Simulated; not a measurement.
## Step by step: energy of one form of BeS over another

Subject: the energy of one form of BeS over another. The value is E(A) − E(B), in meV per atom.

A: BeS (rock salt, Fm-3m), 2 atoms in the cell; this is a structure built by hand that this text hasn't matched to a measured one.
```xyz
2
Lattice="0.0000 2.3144 2.3144 2.3144 0.0000 2.3144 2.3144 2.3144 0.0000" Properties=species:S:1:pos:R:3 pbc="T T T"
Be     0.0000     0.0000     0.0000
S      2.3144     2.3144     2.3144
```

B: BeS (wurtzite, P6₃mc), 4 atoms in the cell; this is a structure built by hand that this text hasn't matched to a measured one.
```yaml
crystal:
  lattice:
    - [3.43912, 0.00000, 0.00000]
    - [-1.71956, 2.97837, 0.00000]
    - [0.00000, 0.00000, 5.66684]
  atoms:
    - { symbol: Be, position: [0.33333, 0.66667, 0.99956] }
    - { symbol: S, position: [0.66667, 0.33333, 0.12544] }
    - { symbol: Be, position: [0.66667, 0.33333, 0.49956] }
    - { symbol: S, position: [0.33333, 0.66667, 0.62544] }
```

The program with PAW potentials; structures come from PBE relaxations, nuclei static, no net charge. The program runs with its PAW set soft_1. Other levels take these structures. The lattices are those relaxed with PBE, so at other levels the solids can be strained. A dispersion term (D3(BJ), or D4 for r2SCAN) was computed beside these levels and is taken off wherever the name lacks it. Space groups of crystals are read within 0.01 Å. No phonons were computed, so the higher form may be unstable once its symmetry is let go.

Total energies of the cells in eV, at zero smearing width. They compare only within one column; the weights balance every element.

| cell | atoms | weight | r2SCAN |
|---|---|---|---|
| A: BeS (rock salt) | 2 | +2 | -1000.35967 |
| B: BeS (wurtzite) | 4 | −1 | -2003.16205 |

r2SCAN: 2 × (-1000.35967) − (-2003.16205) = 2.443 eV; dividing by 4 atoms gives 611 meV/atom.

What follows from the r2SCAN value: Against the thermal energy at 300 K, k_BT = 25.9 meV, the difference of 610.7 meV per atom is 24 k_BT. To turn the order at 1000 K, where k_BT = 86.2 meV, the higher one would need 7.1 k_B per atom more entropy.
